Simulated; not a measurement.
The reference is Cs in the bcc (W type) structure (space group Im-3m, No. 229; a = 6.0072 Å; relaxed with 0.1 eV smearing). Axes: x, y, z lie along the cube axes.

Level of theory: plane-wave PAW DFT at the PBEsol level (unnamed code 420 eV), no SOC.

For the base:

- Pressure: 0.0 GPa

Modification: compressive biaxial strain of 0.50 % in the plane normal to [001], as in epitaxy on a mismatched substrate; the out-of-plane cell vector and the atoms relax.

Question: How does this affect the out-of-plane strain?

Answer: The out-of-plane strain comes out as +0.88 %.

Question: Estimate the effect on the pressure.

Answer: The pressure (mean of the normal stresses, compression positive) rises only to about 0.004 GPa, since Cs is very soft and the out-of-plane stress is relaxed.

Whether these cells are dynamically stable was not tested. All final runs are without spin polarisation.
